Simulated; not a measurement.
The parent structure is RuSi in the CsCl type structure (space group Pm-3m, No. 221; a = 2.910 Å; a cell from a computed database, its experimental status unchecked).

Computed with an electronic-structure code, PBEsol, PAW, cutoff 420 eV, without spin-orbit coupling.

For the base:

The density is 8.70 g/cm³ and the shortest interatomic distance comes out as 4.762 bohr.

The change: C takes the place of Ru on all its sites, then cell and atoms are relaxed.

Tabulated Pauling electronegativity and covalent radius: Ru 2.20, 1.46 Å; C 2.55, 0.76 Å.

**Question.** How does this affect the density and shortest interatomic distance?

**Answer.** The density falls by 4.997 g/cm³ (8.70 g/cm³ → 3.71 g/cm³); the shortest interatomic distance shrinks by 0.476 bohr (4.762 bohr → 4.286 bohr).

No phonon test of stability was made. As relaxed here, SiC is a hypothetical phase, not in the database extracts checked. All final runs are without spin polarisation.
